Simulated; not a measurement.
Band structure of a (100) slab of CdS (cut from a parent of space group no. 186; 8 atoms in the cell).

```xyz
8
Lattice="4.1688 0.0000 0.0000 0.0000 6.7796 0.0000 0.0000 0.0000 18.8138" Properties=species:S:1:pos:R:3 pbc="T T T"
Cd     3.4269     3.3304     8.1982
Cd     1.3682     0.0952     7.0167
Cd     1.3182     3.4137    11.8675
Cd     3.4346     0.0156    10.6569
S      3.3978     5.9077     8.1638
S      1.3030     2.5037     6.9997
S      1.2999     5.9275    11.7275
S      3.5088     2.5892    10.6252
```

Method of the run: PBE, PAW files (plane waves).

Settings: kpoints.mp_grid.grid = 3 2 1; hamiltonian.xc = pbe; hamiltonian.pseudopotentials = {kind: paw} (the program's default PAW files); scf.occupations.method = fermi_dirac; scf.occupations.width = 0.1 eV; kpoints.band_path.npoints = 8.

The starting cell comes from a database of computed structures (which also holds hypothetical and non-ambient phases and stackings), without a prior relaxation at this level. The slab is cut from that crystal, and its faces are unrelaxed. Its atoms were displaced at random. Spin polarisation is off, though cut faces can carry moments; a gap of a slab can lie between surface states.

**Question.** Predict the gap along the standard path and the places of the band edges.

**Answer.** The gap along the path is 0.96 eV, direct at Γ to within 0.01 eV.

Levels in eV from the top of the valence band on the path, bands 49 to 56:
```
point     49     50     51     52    53    54    55    56
-----  -----  -----  -----  -----  ----  ----  ----  ----
Γ      -0.55  -0.39  -0.28   0.00  0.96  1.97  3.41  3.73
X      -1.39  -1.01  -0.59  -0.50  2.03  2.63  4.06  4.27
S      -1.34  -1.14  -0.58  -0.48  2.12  2.64  3.61  3.73
Y      -0.54  -0.47  -0.44  -0.39  1.77  2.28  3.53  3.64
```

Keys are those of the program.
